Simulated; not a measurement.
Starting structure for O on the 1x1 (10-10) surface of wurtzite GaN (cut with top plane Ga + N), one in a 1x1 cell, started at the site 'top N'.

Host crystal: wurtzite GaN, with a band gap (PBE, scalar-relativistic without spin-orbit coupling).

```yaml
crystal:
  lattice:
    - [3.21848, 0.00000, 0.00000]
    - [0.00000, 5.24310, 0.00000]
    - [0.00000, 0.00000, 28.50000]
  atoms:
    - { symbol: Ga, position: [0.50000, 0.02811, 0.34683] }
    - { symbol: N, position: [0.50000, 0.37330, 0.33765] }
    - { symbol: Ga, position: [0.00000, 0.49269, 0.36591] }
    - { symbol: N, position: [0.00000, 0.86834, 0.36879] }
    - { symbol: Ga, position: [0.00000, 0.00004, 0.43656] }
    - { symbol: N, position: [0.00000, 0.37432, 0.43473] }
    - { symbol: Ga, position: [0.50000, 0.49484, 0.46645] }
    - { symbol: N, position: [0.50000, 0.87236, 0.46737] }
    - { symbol: Ga, position: [0.50000, 0.99484, 0.53355] }
    - { symbol: N, position: [0.50000, 0.37236, 0.53263] }
    - { symbol: Ga, position: [0.00000, 0.50004, 0.56344] }
    - { symbol: N, position: [0.00000, 0.87432, 0.56527] }
    - { symbol: Ga, position: [0.00000, 0.99269, 0.63409] }
    - { symbol: N, position: [0.00000, 0.36834, 0.63121] }
    - { symbol: Ga, position: [0.50000, 0.52811, 0.65317] }
    - { symbol: N, position: [0.50000, 0.87330, 0.66235] }
    - { symbol: O, position: [0.50000, 0.87330, 0.71147] }
```

These are PBE (plane waves to 420 eV, PAW) values and carry that method's errors.

Slab: 17 atoms, 9.3 Å thick at the start under the adsorbate (thin: gaps and levels are the slab's own); k 6x4x1, smearing 0.01 eV, dipole-corrected; 8 atoms held, the rest relaxed; held to the start's symmetry, so lower structures may exist; spin-polarised, no spin-orbit, no U, no dispersion correction. Held atoms (counted from 1): 1, 2, 3, 4, 5, 6, 7, 8.

### Question
Which atoms move most when this structure relaxes, how far, and what energy is gained?

### Answer
the energy falls by 1.30 eV; the adsorbate paired with a surface N atom. The run ends with a moment of 0.0 μB a cell. At the end it is bonded to Ga + N. In PBE it is, or lies within 0.03 eV of, the lowest of the starts that converged. Moves over a fifth of the largest (Å, atoms counted from 1):

| atom | Δx | Δy | Δz |
|---|---|---|---|
| O17 | 0.00 | -0.73 | -0.19 |
| Ga15 | 0.00 | -0.24 | 0.20 |

Path of the relaxation:

| step | E − E_final (eV) |
|---|---|
| 1 | 1.303 |
| 2 | 1.053 |
| 4 | 0.251 |
| 5 | 0.092 |
| 6 | 0.061 |
| 7 | 0.003 |
| 9 | 0.000 |
| 10 | 0.000 |
